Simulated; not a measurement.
Band-edge transport in semiconductors and insulators: AlP (F-43m) under several functionals (unnamed code without spin-orbit coupling). The PBE cell:

```
CELL_PARAMETERS angstrom
      0.00000     2.75364     2.75364
      2.75364     0.00000     2.75364
      2.75364     2.75364     0.00000
ATOMIC_POSITIONS crystal
  Al 0.00000 0.00000 0.00000
  P  0.75000 0.75000 0.75000
```

| Functional | cell relaxed with | volume (Å³/atom) | band gap | electron conductivity mass | hole conductivity mass | Seebeck coefficient, n-type 1e19 cm⁻³ |
|---|---|---|---|---|---|---|
| PBE | PBE | 20.88 | 1.63 eV | 0.35 mₑ | 0.62 mₑ | -268 μV/K |
| PBEsol | PBEsol | 20.46 | 1.45 eV | 0.33 mₑ | 0.60 mₑ | -263 μV/K |
| HSE06 | PBEsol | 20.46 | 2.28 eV | 0.33 mₑ | 0.58 mₑ | -260 μV/K |

For the band gap, PBE gives 1.63 eV and HSE06 2.28 eV: PBE lies 28 % below.

Masses are for dilute carriers at 300 K, harmonic means over directions unless an axis is named. Seebeck coefficients are for the stated density at 300 K, with one relaxation time for all states and whether or not that doping can be reached. Spin-orbit coupling is left out.
